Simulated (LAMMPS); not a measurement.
One boundary with several potentials: a symmetric tilt boundary about [001] in Cu (fcc), boundary plane (750) of one grain on (7-50) of the other, Σ37.

Interatomic potentials used:
- EAM-type AlCu.eam.alloy: classical force field (static), pair style eam/alloy, file AlCu.eam.alloy (LAMMPS); Cai and Ye, Phys Rev B, 54, 8398-8410 (1996)
- EAM-type CuNi.eam.alloy: classical force field (static), pair style eam/alloy, file CuNi.eam.alloy (LAMMPS); Onat and Durukanoglu, J Phys Cond Matt, 26, 035404 (2014)
- EAM-type Cu_mishin1.eam.alloy: classical force field (static), pair style eam/alloy, file Cu_mishin1.eam.alloy (LAMMPS); Mishin, Phys Rev B, 63, 224106 (2001)
- EAM-type smf7: classical force field (static), pair style eam, the elements' _smf7.eam files (smf7) (LAMMPS); Foiles, Phys Rev B 32, 7685 (1985)
- EAM-type universal-3 set of Foiles, Baskes and Daw: classical force field (static), pair style eam, the elements' _u3.eam files (universal-3 set of Foiles, Baskes and Daw) (LAMMPS); Foiles et al, Phys Rev B, 33, 7983 (1986)

```json
[
 {"potential": "EAM-type AlCu.eam.alloy", "energy": "0.704 J/m²", "excess volume": "0.21 Å", "lattice constant": "3.615 Å"},
 {"potential": "EAM-type CuNi.eam.alloy", "energy": "0.715 J/m²", "excess volume": "0.22 Å", "lattice constant": "3.615 Å"},
 {"potential": "EAM-type Cu_mishin1.eam.alloy", "energy": "0.732 J/m²", "excess volume": "0.20 Å", "lattice constant": "3.615 Å"},
 {"potential": "EAM-type smf7", "energy": "0.702 J/m²", "excess volume": "0.21 Å", "lattice constant": "3.615 Å"},
 {"potential": "EAM-type universal-3 set of Foiles, Baskes and Daw", "energy": "0.709 J/m²", "excess volume": "0.20 Å", "lattice constant": "3.615 Å"}
]
```
